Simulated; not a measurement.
L1₂ (Cu3Au-type) Cu3Au was calculated with r²SCAN+rVV10 (plane waves, PAW).

Run with plane-wave cutoff 560 eV, 14×14×14 k mesh, Fermi–Dirac smearing 0.05 eV, no spin polarisation, scalar-relativistic PAW data made under PBE.

Energies at three volumes about the minimum:

```
V (Å³/atom)  E − E_lowest (meV/atom)
-----------  -----------------------
12.580                          2.80
12.837                          0.00
13.094                          2.66
```

Problem. Fit a parabola by hand: where is the minimum, what lattice constant follows, and what is the bulk modulus?

Solution. Slopes: (0.00 − 2.80)/(12.837 − 12.580) = -10.895 and (2.66 − 0.00)/(13.094 − 12.837) = 10.350 meV/Å³. Curvature E″ = 2 × (10.350 − (-10.895))/(13.094 − 12.580) = 82.665 meV/Å⁶. From the middle of the first interval, the slope vanishes at V0 = 12.7085 − (-10.895)/82.665 = 12.840 Å³/atom. B = V0 E″ = 12.840 × 82.665 meV/Å³ × 0.1602 GPa per meV/Å³ = 170 GPa. With 4 atoms in the cube, a = (4 × 12.840)^(1/3) = 3.717 Å. The full Birch–Murnaghan fit to all volumes gives V0 = 12.835 Å³/atom and B0 = 170 GPa.

Measured, for comparison: lattice constant a 3.75 Å (temperature not stated, no zero-point or thermal correction; as tabulated in Nepal et al. (2019), arXiv:1905.09348).
